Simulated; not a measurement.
Start of a relaxation of BP 10H (hchhhchchc) (a stacking that need not occur in nature):

```xyz
20
Lattice="3.2162 0.0000 0.0000 -1.6081 2.7853 0.0000 0.0000 0.0000 26.2605" Properties=species:S:1:pos:R:3 pbc="T T T"
B      0.0000     0.0000     0.0000
P      0.0000     0.0000     1.9695
B      0.0000     3.7138     2.6261
P      0.0000     3.7138     4.5956
B      0.0000     1.8569     5.2521
P      0.0000     1.8569     7.2217
B      0.0000     3.7138     7.8782
P      0.0000     3.7138     9.8477
B      0.0000     1.8569    10.5042
P      0.0000     1.8569    12.4738
B      0.0000     3.7138    13.1303
P      0.0000     3.7138    15.0998
B      0.0000     0.0000    15.7563
P      0.0000     0.0000    17.7259
B      0.0000     3.7138    18.3824
P      0.0000     3.7138    20.3519
B      0.0000     1.8569    21.0084
P      0.0000     1.8569    22.9780
B      0.0000     3.7138    23.6345
P      0.0000     3.7138    25.6040
```

Calculation: PBE (plane waves to 420 eV, PAW). Scalar-relativistic, without spin–orbit coupling. Its k-point mesh 9×9×2, Fermi–Dirac width 0.01 eV.

Held fixed: nothing of the cell; free forces relaxed under 0.01 eV/Å.

Problem. What does it relax into, and how much energy is released?

Solution. The energy falls by 0.026 eV, and the end has space group P3m1, which the start had and the run cannot lower.

```xyz
20
Lattice="3.2058 0.0000 0.0000 -1.6029 2.7763 0.0000 0.0000 0.0000 26.4122" Properties=species:S:1:pos:R:3 pbc="T T T"
B      0.0000     0.0000    -0.0110
P      0.0000     0.0000     1.9790
B      0.0000     3.7018     2.6417
P      0.0000     3.7018     4.6067
B      0.0000     1.8509     5.2668
P      0.0000     1.8509     7.2553
B      0.0000     3.7018     7.9212
P      0.0000     3.7018     9.9071
B      0.0000     1.8509    10.5725
P      0.0000     1.8509    12.5599
B      0.0000     3.7018    13.2231
P      0.0000     3.7018    15.1885
B      0.0000     0.0000    15.8474
P      0.0000     0.0000    17.8375
B      0.0000     3.7018    18.5001
P      0.0000     3.7018    20.4653
B      0.0000     1.8509    21.1243
P      0.0000     1.8509    23.1143
B      0.0000     3.7018    23.7769
P      0.0000     3.7018    25.7422
```
